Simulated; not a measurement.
```yaml
crystal:
  lattice:
    - [3.86904, 0.00000, 0.00000]
    - [0.00000, 5.46735, 0.00000]
    - [0.00000, 0.00000, 28.90661]
  atoms:
    - { symbol: Be, position: [0.00000, 0.96104, 0.99770] }
    - { symbol: Te, position: [0.50000, 0.21810, 0.00376] }
    - { symbol: Be, position: [0.50000, 0.46174, 0.07332] }
    - { symbol: Te, position: [0.00000, 0.71894, 0.07054] }
    - { symbol: Be, position: [0.00000, 0.96060, 0.14188] }
    - { symbol: Te, position: [0.50000, 0.21790, 0.14296] }
    - { symbol: Be, position: [0.50000, 0.46093, 0.21304] }
    - { symbol: Te, position: [0.00000, 0.71843, 0.21304] }
    - { symbol: Be, position: [0.00000, 0.96060, 0.28419] }
    - { symbol: Te, position: [0.50000, 0.21790, 0.28311] }
    - { symbol: Be, position: [0.50000, 0.46174, 0.35275] }
    - { symbol: Te, position: [0.00000, 0.71894, 0.35553] }
    - { symbol: Be, position: [0.00000, 0.96104, 0.42837] }
    - { symbol: Te, position: [0.50000, 0.21810, 0.42231] }
    - { symbol: Mg, position: [0.50000, 0.52555, 0.49739] }
    - { symbol: S, position: [0.00000, 0.79087, 0.49379] }
    - { symbol: Mg, position: [0.00000, 0.02724, 0.56692] }
    - { symbol: S, position: [0.50000, 0.29308, 0.56936] }
    - { symbol: Mg, position: [0.50000, 0.52884, 0.64112] }
    - { symbol: S, position: [0.00000, 0.79597, 0.64006] }
    - { symbol: Mg, position: [0.00000, 0.02686, 0.71304] }
    - { symbol: S, position: [0.50000, 0.29403, 0.71304] }
    - { symbol: Mg, position: [0.50000, 0.52884, 0.78495] }
    - { symbol: S, position: [0.00000, 0.79597, 0.78601] }
    - { symbol: Mg, position: [0.00000, 0.02724, 0.85916] }
    - { symbol: S, position: [0.50000, 0.29308, 0.85671] }
    - { symbol: Mg, position: [0.50000, 0.52555, 0.92868] }
    - { symbol: S, position: [0.00000, 0.79087, 0.93228] }
```

Values marked by level come from PBE (plane waves to 420 eV, PAW); HSE06 (plane waves to 420 eV, PAW). Geometries and values that name no level are of the first. No spin–orbit coupling; with elements this heavy it can move edges by tenths of an eV. Its k-point mesh 6×5×1, Fermi–Dirac width 0.01 eV. HSE06 ran on meshes of its own (5×4×5); its edges and gaps are taken over the mesh and over extra points off it, mostly where PBE has its edges.

Task: This cell holds two materials in layers. Name them, and give its gap and band alignment.

Result: A (110) superlattice of 7 layers of BeTe and 7 of MgS (both in the zinc blende type), in-plane lattice that of Si; the cell holds Be7Te7Mg7S7 (MgS held in this type, which need not be the stable form). Offsets are the edge of MgS less that of BeTe.
| Item | Value |
|---|---|
| strain of bulk BeTe held on this lattice, in plane and along the normal | -3.39 and -3.47 %, then +1.89 % |
| strain of bulk MgS held on this lattice, in plane and along the normal | -3.98 and -4.05 %, then +3.97 % |
| PBE gap of the superlattice over the mesh and listed points off it | 1.34 eV |
| valence offset, MgS less BeTe (PBE) | -2.20 eV |
| valence offset, MgS less BeTe (HSE06 edges on the PBE line-up) | -2.48 eV |
